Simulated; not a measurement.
We look at the energy of one form of C over another. The value is E(A) − E(B), in meV per atom.

A: C (R-3m), 6 atoms in the cell; this is a structure built by hand that this text hasn't matched to a measured one, k-point mesh 16×16×16 on the run's own vectors.
```xyz
6
Lattice="-1.2579 2.1788 0.0000 -2.5159 0.0000 0.0000 -1.2579 0.7263 6.2426" Properties=species:S:1:pos:R:3 pbc="T T T"
C     -1.2579     0.7263     1.2922
C     -1.2579     0.7263     2.8596
C     -3.7738     2.1788     3.3830
C     -3.7738     2.1788     4.9504
C     -1.2579     0.7263     5.4706
C     -3.7738     2.1788     0.7720
```

B: C (sp3 polytype, P6₃/mmc), 12 atoms in the cell; this is a structure built by hand that this text hasn't matched to a measured one, k-point mesh 18×18×4 on the run's own vectors.
```
CELL_PARAMETERS angstrom
      2.52047     0.00000     0.00000
     -1.26024     2.18279     0.00000
      0.00000     0.00000    12.42897
ATOMIC_POSITIONS crystal
  C  0.00000 0.00000 0.68686
  C  0.00000 0.00000 0.81314
  C  0.33333 0.66667 0.85491
  C  0.33333 0.66667 0.97923
  C  0.66667 0.33333 0.02077
  C  0.66667 0.33333 0.14509
  C  0.00000 0.00000 0.18686
  C  0.00000 0.00000 0.31314
  C  0.66667 0.33333 0.35491
  C  0.66667 0.33333 0.47923
  C  0.33333 0.66667 0.52077
  C  0.33333 0.66667 0.64509
```

All numbers come from an electronic-structure code, plane waves with PAW, the program's default PAW set, cutoff 420 eV. The structures are at rest with PBE; other levels are single points on them. HSE06 runs on coarser k-point meshes, mended by the PBE difference between the two meshes. Neutral cells; Fermi-Dirac smearing of at most 0.05 eV in the solids, energies taken to zero width. The lattices are those relaxed with PBE, so at other levels the solids can be strained, which adds to the spread. A dispersion term (D3(BJ), or D4 for r2SCAN) was computed beside these levels and is taken off wherever the name lacks it. Nuclei at rest; no vibrational terms. The structures are the rest points that the relaxations reached, not proven lowest.

**Question.** What is the computed value (PBE)?

**Answer.** 9 meV/atom for A less B, so C (sp3 polytype, P6₃/mmc) (B) lies lower.

**Question.** List the value at the remaining levels and say how far they part.

**Answer.** 
| Functional | value (meV/atom) | less PBE |
|---|---|---|
| HSE06 | 9 | 0 |

The levels shown span only 0 meV/atom, too little to tell them apart.
